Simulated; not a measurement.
Start of a relaxation of (GaSb)7/(CdSe)7 zinc blende (110) superlattice on InP (CdSe held in this type, which need not be the stable form):

```yaml
crystal:
  lattice:
    - [4.21475, 0.00000, 0.00000]
    - [0.00000, 5.95575, 0.00000]
    - [0.00000, 0.00000, 31.64917]
  atoms:
    - { symbol: Ga, position: [0.00000, 0.00000, 0.00000] }
    - { symbol: Sb, position: [0.50000, 0.25000, 0.00000] }
    - { symbol: Ga, position: [0.50000, 0.50000, 0.07152] }
    - { symbol: Sb, position: [0.00000, 0.75000, 0.07152] }
    - { symbol: Ga, position: [0.00000, 0.00000, 0.14305] }
    - { symbol: Sb, position: [0.50000, 0.25000, 0.14305] }
    - { symbol: Ga, position: [0.50000, 0.50000, 0.21457] }
    - { symbol: Sb, position: [0.00000, 0.75000, 0.21457] }
    - { symbol: Ga, position: [0.00000, 0.00000, 0.28609] }
    - { symbol: Sb, position: [0.50000, 0.25000, 0.28609] }
    - { symbol: Ga, position: [0.50000, 0.50000, 0.35762] }
    - { symbol: Sb, position: [0.00000, 0.75000, 0.35762] }
    - { symbol: Ga, position: [0.00000, 0.00000, 0.42914] }
    - { symbol: Sb, position: [0.50000, 0.25000, 0.42914] }
    - { symbol: Cd, position: [0.50000, 0.50000, 0.50057] }
    - { symbol: Se, position: [0.00000, 0.75000, 0.50057] }
    - { symbol: Cd, position: [0.00000, 0.00000, 0.57190] }
    - { symbol: Se, position: [0.50000, 0.25000, 0.57190] }
    - { symbol: Cd, position: [0.50000, 0.50000, 0.64324] }
    - { symbol: Se, position: [0.00000, 0.75000, 0.64324] }
    - { symbol: Cd, position: [0.00000, 0.00000, 0.71457] }
    - { symbol: Se, position: [0.50000, 0.25000, 0.71457] }
    - { symbol: Cd, position: [0.50000, 0.50000, 0.78590] }
    - { symbol: Se, position: [0.00000, 0.75000, 0.78590] }
    - { symbol: Cd, position: [0.00000, 0.00000, 0.85724] }
    - { symbol: Se, position: [0.50000, 0.25000, 0.85724] }
    - { symbol: Cd, position: [0.50000, 0.50000, 0.92857] }
    - { symbol: Se, position: [0.00000, 0.75000, 0.92857] }
```

Computed with PBE (plane waves to 420 eV, PAW). No spin–orbit coupling. Its k-point mesh 7×5×1, Fermi–Dirac width 0.01 eV.

Held fixed: cell quantities a, b, angles; free forces relaxed under 0.02 eV/Å.

### Question
What does it relax into, and how much energy is released?

### Answer
The energy falls by 0.604 eV, and the end has space group Pmm2, which the start had and the run cannot lower.

```yaml
crystal:
  lattice:
    - [4.21475, 0.00000, 0.00000]
    - [0.00000, 5.95575, 0.00000]
    - [0.00000, 0.00000, 31.72851]
  atoms:
    - { symbol: Ga, position: [0.00000, 0.97540, 0.00169] }
    - { symbol: Sb, position: [0.50000, 0.23328, 0.00131] }
    - { symbol: Ga, position: [0.50000, 0.45952, 0.07287] }
    - { symbol: Sb, position: [0.00000, 0.72217, 0.07158] }
    - { symbol: Ga, position: [0.00000, 0.96101, 0.14297] }
    - { symbol: Sb, position: [0.50000, 0.22312, 0.14380] }
    - { symbol: Ga, position: [0.50000, 0.46174, 0.21457] }
    - { symbol: Sb, position: [0.00000, 0.72400, 0.21457] }
    - { symbol: Ga, position: [0.00000, 0.96101, 0.28617] }
    - { symbol: Sb, position: [0.50000, 0.22312, 0.28534] }
    - { symbol: Ga, position: [0.50000, 0.45952, 0.35628] }
    - { symbol: Sb, position: [0.00000, 0.72217, 0.35756] }
    - { symbol: Ga, position: [0.00000, 0.97540, 0.42745] }
    - { symbol: Sb, position: [0.50000, 0.23328, 0.42783] }
    - { symbol: Cd, position: [0.50000, 0.51013, 0.49834] }
    - { symbol: Se, position: [0.00000, 0.78414, 0.49815] }
    - { symbol: Cd, position: [0.00000, 0.02569, 0.57053] }
    - { symbol: Se, position: [0.50000, 0.29166, 0.57167] }
    - { symbol: Cd, position: [0.50000, 0.52383, 0.64333] }
    - { symbol: Se, position: [0.00000, 0.79152, 0.64235] }
    - { symbol: Cd, position: [0.00000, 0.02168, 0.71457] }
    - { symbol: Se, position: [0.50000, 0.28965, 0.71457] }
    - { symbol: Cd, position: [0.50000, 0.52383, 0.78581] }
    - { symbol: Se, position: [0.00000, 0.79152, 0.78679] }
    - { symbol: Cd, position: [0.00000, 0.02569, 0.85862] }
    - { symbol: Se, position: [0.50000, 0.29166, 0.85747] }
    - { symbol: Cd, position: [0.50000, 0.51013, 0.93080] }
    - { symbol: Se, position: [0.00000, 0.78414, 0.93100] }
```
